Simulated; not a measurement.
Structures of equal composition on the (0001) surface of wurtzite AlN (Al plane on top): 2x2 In adatom at H3; 2x2 In adatom at T4. The slabs share one bottom face, and each structure is named by its start. These are constructed structures in small cells; real faces may alloy, dewet or reconstruct in larger ones, and not all known structures of the face are among them. Slabs of about 13 Å with all that they carry, Fermi-Dirac smearing of 0.025 eV. Bottom of the slabs: H caps. Relaxed from the named starts with such symmetry as they have, on meshes of like density; energies extrapolated to zero smearing; no spin-orbit coupling, no U. Spin-polarised runs, if any, are marked in brackets, and their order is one that fits the cell; the others ran without spin. Where a second, spin-polarised start was run, the lower counts.

Host crystal: wurtzite AlN, with a band gap (PBE, scalar-relativistic without spin-orbit coupling).

Computed with r2SCAN, at the PBE geometry (plane waves to 500 eV, PAW).

Question: Rank these by energy per 1x1 cell (lowest first), as r2SCAN, at the PBE geometry gives it.

Answer: 2x2 In adatom at T4 (0.000 eV, a narrow gap of 0.38 eV by band count), 2x2 In adatom at H3 (0.153 eV, a narrow gap of 0.12 eV by band count)
